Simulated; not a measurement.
Results of revPBE (plane waves, PAW) for wurtzite ZnTe (metastable phase).

Run with plane-wave cutoff 520 eV, 12×12×6 k mesh (along the axes of the cell as run), Fermi–Dirac smearing 0.01 eV, scalar-relativistic PAW data made under PBE.

Energies at three volumes about the minimum:

```csv
V (Å³/atom),E − E_lowest (meV/atom)
29.802,1.54
30.410,0.00
31.018,1.42
```

Fit a parabola by hand: where is the minimum, and what is the bulk modulus?

Slopes: (0.00 − 1.54)/(30.410 − 29.802) = -2.533 and (1.42 − 0.00)/(31.018 − 30.410) = 2.336 meV/Å³. Curvature E″ = 2 × (2.336 − (-2.533))/(31.018 − 29.802) = 8.008 meV/Å⁶. From the middle of the first interval, the slope vanishes at V0 = 30.1060 − (-2.533)/8.008 = 30.422 Å³/atom. B = V0 E″ = 30.422 × 8.008 meV/Å³ × 0.1602 GPa per meV/Å³ = 39.0 GPa. The full Birch–Murnaghan fit to all volumes gives V0 = 30.411 Å³/atom and B0 = 39.0 GPa.

Shape and atoms are relaxed at each volume.

Note: the cell is over a tenth larger than the published one: the level's own overestimate first of all, though another phase or state, or a fault of the published cell, is possible; the bulk modulus comes from volumes at which shape and atoms were relaxed.
